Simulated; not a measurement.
**OH on the 1x1 (101) surface of anatase TiO2 (cut with top plane O), one in a 2x1 cell, started at the site 'bridge O-O-O (span 3.8 Å)'**

All values below come from PBE (plane waves to 420 eV, PAW).

Slab: 38 atoms, 9.4 Å thick at the start under the adsorbate (thin: gaps and levels are the slab's own); k 3x4x1, smearing 0.01 eV, dipole-corrected; 14 atoms held, the rest relaxed; no symmetry held; spin-polarised, ending with about 1.0 μB a cell; orders that need a larger cell were not tried, no spin-orbit, no U, no dispersion correction. At the end it is bonded to Ti. In PBE this state lies 0.08 eV over the lowest of the starts that converged ('top O #2').

| Quantity | Value |
|---|---|
| adsorption energy against H2O(g) − ½ H2(g) | 2.37 eV |
| gap of the slab on its k-mesh | 0.76 eV |
| highest filled level below the top vacuum level | 7.44 eV |
| change of the step from the bottom to the top vacuum level, against the clean slab | -0.009 eV |
| energy released by relaxation | 1.60 eV |
| height of the binding atom over the mean of the host atoms within 0.3 Å of the top one | 0.848 Å |
| magnetic moment of the cell | 1.00 μB |
| nearest host atoms of the binding atom | Ti at 2.07 Å, O at 2.35 Å, O at 2.63 Å |
| largest move of a host atom | 0.18 Å |
| note | in the relaxation the adsorbate left its starting site by 2.3 Å |
| cost | around 100 core-minutes (rough) |

A negative adsorption energy means that the adsorbate is more stable on the surface than in its reference.
